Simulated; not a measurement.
# CdS/CdS0.75Se0.25 wurtzite (0001) superlattice on CdS (the alloy is one fixed pattern in a 16-atom cell, repeated, and so ordered)

A (0001) superlattice of 6 layers of CdS and 6 of CdS0.75Se0.25 (both in the wurtzite type), in-plane lattice that of CdS; the cell holds Cd48S42Se6 (the alloy is one fixed pattern in a 16-atom cell, repeated, and so ordered). Offsets are the edge of CdS0.75Se0.25 less that of CdS.

Levels used, each named beside its values: PBE (plane waves to 420 eV, PAW); HSE06 (plane waves to 420 eV, PAW). Geometries and values that name no level are of the first. Scalar-relativistic, without spin–orbit coupling; PBE gaps are too small against experiment. Its k-point mesh 4×4×1, Fermi–Dirac width 0.01 eV. HSE06 ran on meshes of its own (6×6×3, 3×3×3); its edges and gaps are taken over the mesh and over extra points off it, mostly where PBE has its edges.

- period: 41.41 Å
- in-plane lattice vector: 8.393 Å
- PBE gap of the superlattice over the mesh and listed points off it: 0.97 eV
- slope of the mean potential energy in CdS: +0.4 MV/cm × e
- slope of the mean potential energy in CdS0.75Se0.25: -0.4 MV/cm × e
- valence offset, CdS0.75Se0.25 less CdS (PBE): +0.17 eV
- conduction offset, CdS0.75Se0.25 less CdS (PBE): -0.01 eV
- valence offset, CdS0.75Se0.25 less CdS (HSE06 edges on the PBE line-up): +0.19 eV
- conduction offset, CdS0.75Se0.25 less CdS (HSE06 edges on the PBE line-up): -0.01 eV

```yaml
crystal:
  lattice:
    - [8.39258, 0.00000, 0.00000]
    - [-4.19629, 7.26819, 0.00000]
    - [0.00000, 0.00000, 41.41045]
  atoms:
    - { symbol: Cd, position: [0.16313, 0.33687, 0.00067] }
    - { symbol: Cd, position: [0.16313, 0.82626, 0.00067] }
    - { symbol: Cd, position: [0.67374, 0.33687, 0.00067] }
    - { symbol: Cd, position: [0.66667, 0.83333, 0.99957] }
    - { symbol: S, position: [0.16615, 0.33385, 0.06261] }
    - { symbol: S, position: [0.16615, 0.83230, 0.06261] }
    - { symbol: S, position: [0.66770, 0.33385, 0.06261] }
    - { symbol: S, position: [0.66667, 0.83333, 0.06184] }
    - { symbol: Cd, position: [0.33333, 0.16667, 0.08252] }
    - { symbol: Cd, position: [0.33447, 0.66723, 0.08293] }
    - { symbol: Cd, position: [0.83277, 0.16553, 0.08293] }
    - { symbol: Cd, position: [0.83277, 0.66723, 0.08293] }
    - { symbol: S, position: [0.33333, 0.16667, 0.14468] }
    - { symbol: S, position: [0.33372, 0.66686, 0.14496] }
    - { symbol: S, position: [0.83314, 0.16628, 0.14496] }
    - { symbol: S, position: [0.83314, 0.66686, 0.14496] }
    - { symbol: Cd, position: [0.16678, 0.33322, 0.16523] }
    - { symbol: Cd, position: [0.16678, 0.83356, 0.16523] }
    - { symbol: Cd, position: [0.66644, 0.33322, 0.16523] }
    - { symbol: Cd, position: [0.66667, 0.83333, 0.16549] }
    - { symbol: S, position: [0.16664, 0.33336, 0.22731] }
    - { symbol: S, position: [0.16664, 0.83329, 0.22731] }
    - { symbol: S, position: [0.66671, 0.33336, 0.22731] }
    - { symbol: S, position: [0.66667, 0.83333, 0.22751] }
    - { symbol: Cd, position: [0.33333, 0.16667, 0.24767] }
    - { symbol: Cd, position: [0.33314, 0.66657, 0.24779] }
    - { symbol: Cd, position: [0.83343, 0.16686, 0.24779] }
    - { symbol: Cd, position: [0.83343, 0.66657, 0.24779] }
    - { symbol: S, position: [0.33333, 0.16667, 0.30971] }
    - { symbol: S, position: [0.33327, 0.66664, 0.30986] }
    - { symbol: S, position: [0.83336, 0.16673, 0.30986] }
    - { symbol: S, position: [0.83336, 0.66664, 0.30986] }
    - { symbol: Cd, position: [0.16683, 0.33317, 0.33021] }
    - { symbol: Cd, position: [0.16683, 0.83366, 0.33021] }
    - { symbol: Cd, position: [0.66634, 0.33317, 0.33021] }
    - { symbol: Cd, position: [0.66667, 0.83333, 0.33027] }
    - { symbol: S, position: [0.16710, 0.33290, 0.39227] }
    - { symbol: S, position: [0.16710, 0.83420, 0.39227] }
    - { symbol: S, position: [0.66580, 0.33290, 0.39227] }
    - { symbol: S, position: [0.66667, 0.83333, 0.39236] }
    - { symbol: Cd, position: [0.33333, 0.16667, 0.41320] }
    - { symbol: Cd, position: [0.33258, 0.66629, 0.41252] }
    - { symbol: Cd, position: [0.83371, 0.16742, 0.41252] }
    - { symbol: Cd, position: [0.83371, 0.66629, 0.41252] }
    - { symbol: S, position: [0.33333, 0.16667, 0.47540] }
    - { symbol: S, position: [0.33178, 0.66589, 0.47455] }
    - { symbol: S, position: [0.83411, 0.16822, 0.47455] }
    - { symbol: S, position: [0.83411, 0.66589, 0.47455] }
    - { symbol: Cd, position: [0.16617, 0.33383, 0.49561] }
    - { symbol: Cd, position: [0.16617, 0.83235, 0.49561] }
    - { symbol: Cd, position: [0.66765, 0.33383, 0.49561] }
    - { symbol: Cd, position: [0.66667, 0.83333, 0.49382] }
    - { symbol: S, position: [0.16618, 0.33382, 0.55776] }
    - { symbol: S, position: [0.16618, 0.83235, 0.55776] }
    - { symbol: S, position: [0.66765, 0.33382, 0.55776] }
    - { symbol: Se, position: [0.66667, 0.83333, 0.55828] }
    - { symbol: Cd, position: [0.33333, 0.16667, 0.57747] }
    - { symbol: Cd, position: [0.32383, 0.66192, 0.58001] }
    - { symbol: Cd, position: [0.83808, 0.17617, 0.58001] }
    - { symbol: Cd, position: [0.83808, 0.66192, 0.58001] }
    - { symbol: Se, position: [0.33333, 0.16667, 0.64204] }
    - { symbol: S, position: [0.33082, 0.66541, 0.64208] }
    - { symbol: S, position: [0.83459, 0.16918, 0.64208] }
    - { symbol: S, position: [0.83459, 0.66541, 0.64208] }
    - { symbol: Cd, position: [0.16244, 0.33756, 0.66440] }
    - { symbol: Cd, position: [0.16244, 0.82488, 0.66440] }
    - { symbol: Cd, position: [0.67512, 0.33756, 0.66440] }
    - { symbol: Cd, position: [0.66667, 0.83333, 0.66109] }
    - { symbol: S, position: [0.16565, 0.33435, 0.72642] }
    - { symbol: S, position: [0.16565, 0.83131, 0.72642] }
    - { symbol: S, position: [0.66869, 0.33435, 0.72642] }
    - { symbol: Se, position: [0.66667, 0.83333, 0.72583] }
    - { symbol: Cd, position: [0.33333, 0.16667, 0.74562] }
    - { symbol: Cd, position: [0.32539, 0.66269, 0.74851] }
    - { symbol: Cd, position: [0.83731, 0.17461, 0.74851] }
    - { symbol: Cd, position: [0.83731, 0.66269, 0.74851] }
    - { symbol: Se, position: [0.33333, 0.16667, 0.81033] }
    - { symbol: S, position: [0.33131, 0.66565, 0.81052] }
    - { symbol: S, position: [0.83435, 0.16869, 0.81052] }
    - { symbol: S, position: [0.83435, 0.66565, 0.81052] }
    - { symbol: Cd, position: [0.16240, 0.33760, 0.83276] }
    - { symbol: Cd, position: [0.16240, 0.82479, 0.83276] }
    - { symbol: Cd, position: [0.67521, 0.33760, 0.83276] }
    - { symbol: Cd, position: [0.66667, 0.83333, 0.82966] }
    - { symbol: S, position: [0.16516, 0.33484, 0.89479] }
    - { symbol: S, position: [0.16516, 0.83033, 0.89479] }
    - { symbol: S, position: [0.66967, 0.33484, 0.89479] }
    - { symbol: Se, position: [0.66667, 0.83333, 0.89433] }
    - { symbol: Cd, position: [0.33333, 0.16667, 0.91335] }
    - { symbol: Cd, position: [0.32600, 0.66300, 0.91712] }
    - { symbol: Cd, position: [0.83700, 0.17400, 0.91712] }
    - { symbol: Cd, position: [0.83700, 0.66300, 0.91712] }
    - { symbol: Se, position: [0.33333, 0.16667, 0.97790] }
    - { symbol: S, position: [0.33292, 0.66646, 0.97919] }
    - { symbol: S, position: [0.83354, 0.16708, 0.97919] }
    - { symbol: S, position: [0.83354, 0.66646, 0.97919] }
```
